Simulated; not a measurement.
**A computed series for TiB2: response to strain**

Base system: TiB2 (space group P6/mmm, No. 191; a = 3.032 Å, c = 3.224 Å; relaxed with 0.1 eV smearing). Axes: x lies along a and z along c of the hexagonal cell.

Strains are applied to the cell and any free atomic positions relax; under biaxial strain the out-of-plane vector relaxes too.

Method: PBE, without spin-orbit coupling.

Candidates:
(a) biaxial strain −0.50 %, plane normal [001], relaxed out of plane
(b) biaxial strain +2.00 %, plane normal [001], relaxed out of plane
(c) biaxial strain +0.50 %, plane normal [001], relaxed out of plane
(d) biaxial strain −2.50 %, plane normal [001], relaxed out of plane

Task: Order them by out-of-plane strain, lowest first.

Result: (b) biaxial strain +2.00 %, plane normal [001], relaxed out of plane (-0.88 %), (c) biaxial strain +0.50 %, plane normal [001], relaxed out of plane (-0.22 %), (a) biaxial strain −0.50 %, plane normal [001], relaxed out of plane (+0.23 %), (d) biaxial strain −2.50 %, plane normal [001], relaxed out of plane (+1.16 %)

No phonon test of stability was made. The final runs are not spin-polarised.
